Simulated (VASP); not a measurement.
MgO: stress against strain

MgO (rock salt, Fm-3m, 9.327 Å³/atom and stress up to 0.24 GPa in the relaxed cell, cube axes along x, y and z) under a strain ε along a cube axis (axis z), the other axes held. PBEsol in VASP (plane waves, PAW), 600 eV, 12×12×12 Γ-centred mesh, Gaussian smearing 0.05 eV; ions are relaxed, or left where forces stay under 0.02 eV/Å, within the symmetry of each cell. Stress is positive for a compressed cell.

Here s stands for strain and y for stress zz.

| strain (%) | stress zz (GPa) |
|---|---|
| -3.00 | ? |
| -1.50 | 4.68 |
| -1.00 | 2.94 |
| -0.50 | 1.30 |
| 0.00 | -0.24 |
| 0.50 | -1.69 |
| 1.00 | -3.05 |
| 1.50 | -4.32 |

Task: Using a straight line, estimate the missing y at s = -3.00 from the other rows, showing the fit.

Result: Means: s 0, y -0.054. About the means, the sum of products is -20.985 and the sum of squares of s is 7.0000; the slope is their ratio. Least squares gives y = -0.054 - 2.9979·s. Residuals (row less fit): 0.237, -0.004, -0.145, -0.186, -0.137, 0.002, 0.231; standard error 0.192 (degrees of freedom: 5). The slope gives the elastic constant C11 = 300 ± 7 GPa (± standard error of the fit, which holds the terms cut off). At the withheld row, y = -0.054 - 2.9979 × (-3.0) = 8.940 GPa. The calculation gives 10.59 GPa, 1.650 GPa above the prediction (11.1 % of the range of y in the table). The row lies outside the fitted rows, so this is an extrapolation. From the scatter of the fitted rows alone, a prediction at this place has a standard error of 0.299 GPa, so the miss is 5.5 times that.

A polynomial of degree 2 through the 12 other runs of the series gives 10.47 there, so most of the miss is curvature that the fit leaves out. Rows are the converged runs of the series near zero and its far end, less any whose ions stayed unrelaxed beside relaxed ones; series whose fitted rows scatter by over a few per cent of the range, as at a crossing or softening among them, aren't shown in this form. Most that stay on the fit to the last digits aren't either.
